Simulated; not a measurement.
Band offsets of LiBr less CaS at a (001) junction, both in the rock salt type on the lattice of LiBr, plain interfaces, from a 6/6 superlattice relaxed at PBE. Every level ran on that geometry; hybrids on coarser meshes.

Methods: PBE (plane waves to 420 eV, PAW); HSE06 (plane waves to 420 eV, PAW). Geometries and values that name no level are of the first. No spin–orbit coupling; PBE gaps are too small against experiment. Its k-point mesh 6×6×1, Fermi–Dirac width 0.01 eV. HSE06 ran on meshes of its own (5×5×4, 4×4×1); its edges and gaps are taken over the mesh and over extra points off it, mostly where PBE has its edges.

```csv
level,valence offset (eV),conduction offset (eV),alignment
PBE,-0.81,+1.88,type I
"HSE06 edges, PBE line-up",…,…,…
HSE06,…,…,–
```

Problem. Complete the blanks.

Solution. 
- HSE06 edges, PBE line-up, valence offset (eV): -1.01
- HSE06 edges, PBE line-up, conduction offset (eV): +1.86
- HSE06 edges, PBE line-up, alignment: type I
- HSE06, valence offset (eV): -0.89
- HSE06, conduction offset (eV): +1.97

Against the last row, PBE's valence offset differs by +0.08 eV and its conduction offset by -0.09 eV (PBE less that row).
